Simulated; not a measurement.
We consider BeS (model structure, started from the rocksalt type, Fm-3m, No. 225, 2 atoms in the cell), described by HSE06 form with 20 % exact exchange (PAW).

Settings: plane-wave cutoff 460 eV, 10×10×10 k mesh, Fermi–Dirac smearing 0.01 eV, scalar-relativistic PAW data made under PBE.

The cell is the one relaxed with PBEsol. Conventional cell: a = 4.5898 Å, b = 4.5898 Å, c = 4.5898 Å, α = 90.00°, β = 90.00°, γ = 90.00°.

```yaml
crystal:
  lattice:
    - [0.00000, 2.29492, 2.29492]
    - [2.29492, 0.00000, 2.29492]
    - [2.29492, 2.29492, 0.00000]
  atoms:
    - { symbol: S, position: [0.00000, 0.00000, 0.00000] }
    - { symbol: Be, position: [0.50000, 0.50000, 0.50000] }
```

**Question.** List the 5 lowest band energies at Γ above −25 eV (eV, relative to the valence band maximum), grouping those that round alike.

**Answer.** At Γ: -16.62, -0.35 (×3), 6.53.

Note: the run warned that its exchange threshold was loose for the stress; the relaxation could raise the start's symmetry but not lower it, so the cell can be a saddle point; cell and atoms aren't relaxed at this level (pressure 1.7 GPa).

A model structure was made by putting elements into a prototype or built by hand; it is no filed structure, need not be a known phase, and can be a saddle point held by its symmetry.

The program is a quantum-chemistry and plane-wave code.
